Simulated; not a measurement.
Unnamed-code run on Sb2Os (Pm, 6 atoms in the cell): self-consistent single point.

Method of the run: LDA (PW92), default PAW files made with PBE (plane waves; the unnamed code).

The change in words: lattice scaled by 0.98; kpoints.mp_grid.grid: 3 3 7 → 7 7 13. Reference geometry:
```xyz
6
Lattice="5.9475 0.0000 0.0000 0.0000 6.7033 0.0000 0.0000 0.0000 3.2334" Properties=species:S:1:pos:R:3 pbc="T T T"
Sb     1.9421     5.7548     1.6167
Sb     4.0554     0.9485     1.6167
Sb     4.8659     4.3002     0.0000
Sb     1.0816     2.4031     0.0000
Os     2.9737     3.3517     1.6167
Os     0.0000     0.0000     0.0000
```

Reference input (self-consistent single point, DFT, LDA (PW92), plane waves, default PAW files made with PBE): basis.ecutwfc = 420 eV; kpoints.mp_grid.grid = 3 3 7; hamiltonian.xc = lda; hamiltonian.pseudopotentials = {kind: paw} (the program's default PAW files); scf.occupations.method = fermi_dirac; scf.occupations.width = 0.05 eV. This run's input differs from it in these lines:

Unnamed-code input:
```diff
@@ -3,5 +3,5 @@
   lattice:
-    - [5.94749400, 0.00000000, 0.00000000]
-    - [0.00000000, 6.70333000, 0.00000000]
-    - [0.00000000, 0.00000000, 3.23339100]
+    - [5.82854400, 0.00000000, 0.00000000]
+    - [0.00000000, 6.56926300, 0.00000000]
+    - [0.00000000, 0.00000000, 3.16872300]
   atoms:
@@ -17,3 +17,3 @@
   mp_grid:
-    grid: [3, 3, 7]
+    grid: [7, 7, 13]
 hamiltonian:
```

Output, abridged:

```
SCF iter   1: F=—  HF=-47580.321221 eV  |F-HF|=—  |Δ(HF+E_count)|=         —  Δρ=8.07e-3  dr2=3.11e-2  ethr=1.77e-3  ⟨swp⟩=6.5  Hψ=37440  notcnv=0  defer=62
all-band conjugate gradients solve this SCF's bands
preconditioner: auto → Resta (q_TF=auto, 2.605 Å⁻¹)
SCF iter   2: F=—  HF=-47580.311918 eV  |F-HF|=—  |Δ(HF+E_count)|=   9.30e-3  Δρ=3.76e-3  dr2=7.19e-3  ethr=3.38e-5  ⟨swp⟩=2.9  Hψ=18341  notcnv=0  defer=275
SCF iter   3: F=—  HF=-47580.309436 eV  |F-HF|=—  |Δ(HF+E_count)|=   2.48e-3  Δρ=4.79e-4  dr2=2.23e-4  ethr=7.81e-6  ⟨swp⟩=2.0  Hψ=15939  notcnv=0  defer=275
SCF iter   4: F=—  HF=-47580.309370 eV  |F-HF|=—  |Δ(HF+E_count)|=   6.59e-5  Δρ=5.50e-5  dr2=2.78e-6  ethr=2.43e-7  ⟨swp⟩=2.0  Hψ=12278  notcnv=0  defer=275
SCF iter   5: F=—  HF=-47580.309368 eV  |F-HF|=—  |Δ(HF+E_count)|=   1.37e-6  Δρ=1.49e-5  dr2=4.01e-7  ethr=3.02e-9  ⟨swp⟩=2.0  Hψ=15980  notcnv=0  defer=275
SCF iter   6: F=-47580.309368 eV  HF=-47580.309368 eV  |F-HF|=1.28e-8  |Δ(HF+E_count)|=   8.19e-8  Δρ=3.55e-6  dr2=2.25e-8  ethr=1.09e-10  ⟨swp⟩=10.3  Hψ=42955  notcnv=0
SCF 1 converged in 6 iterations: F = -47580.309368 eV  dr2 = 2.25e-8
Free energy (F): -47580.309368 eV
Internal energy: -47580.309046 eV  (E = F + TS)
E sigma→0 (E₀):  -47580.309207 eV
Entropy (-TS):   -0.000322 eV (-0.054 meV/atom)
Fermi energy:    15.850861 eV
--- Forces (eV/Å), atoms counted from 1 ---
  atom   1  Sb    -0.56059429     0.09176562     0.00000000
  atom   2  Sb     0.07456165     0.15650973     0.00000000
  atom   3  Sb     0.32373549     0.10268821     0.00000000
  atom   4  Sb    -0.23146706    -0.09880999     0.00000000
  atom   5  Os     0.09203120    -0.12597167     0.00000000
  atom   6  Os     0.30171055    -0.12617924     0.00000000
--- Stress (GPa, compression-positive) ---
        6.797803       0.462762       0.000000
        0.462763       6.724204       0.000000
        0.000000       0.000000       3.690064
  P = ⅓ Tr σ = 5.7374 GPa (57.374 kbar)
  The stress holds the Pulay correction. Without it, at fixed plane waves, as pw.x and ABINIT print it: P = 5.6720 GPa
```

The run converged in 6 iterations. Against the reference run the free energy rises by 2.4 meV/atom, the pressure goes from -3.93 to 5.74 GPa, the largest force goes from 0.667 to 0.568 eV/Å and the gap on the mesh goes from 0.497 to 0.400 eV. The lattice and the k-mesh changed together, so the shifts in energy and gap can't be put down to the compression alone.

The starting cell comes from a database of computed structures (which also holds hypothetical and non-ambient phases and stackings), without a prior relaxation at this level. Its lattice was rescaled by up to half a per cent. One atom was moved a little off its site on purpose. For this run, on top of that: lattice scaled by 0.98. Spin-orbit coupling is off. With a pressure of about 6 GPa the cell is away from its equilibrium volume at this level. The unnamed code's pressure includes its estimate of the finite-basis (Pulay) stress. Another mesh or the band path of this cell gives a smaller gap, so this value is not converged in the mesh.

Cost on one core of a shared machine: roughly 90 s.
